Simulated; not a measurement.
Functionals compared on SiH2 on the (100) surface of silicon (p(2x2) alternately buckled dimers; a constructed slab, bottom: dihydride, held), one in a cell of 60 Å², started at the site 'bridge Si-Si (span 3.9 Å)', in the program (plane waves, PAW). The structure was relaxed with PBE; the other rows are single points on it, each with its references at the same level. Cutoff 420 eV.

Slab: 43 atoms, 10.6 Å thick at the start with caps and adatoms under the adsorbate (thin: gaps and levels are the slab's own); k 3x3x1, smearing 0.01 eV, dipole-corrected; 20 atoms held, the rest relaxed; no symmetry held; no spin, no spin-orbit, no U, no dispersion correction. At the end it is bonded to 2 Si. In PBE it is, or lies within 0.03 eV of, the lowest of the starts that converged. These notes are the PBE run's. Adsorption energies are against SiH4(g) − H2(g). A negative adsorption energy means that the adsorbate is more stable on the surface than in its reference.

```
functional  adsorption energy (eV)  rough cost of the single point
----------  ----------------------  ------------------------------
PBE                          -0.61                               –
RPBE                         -0.48     very roughly 3 core-minutes
```

The program is an electronic-structure code.
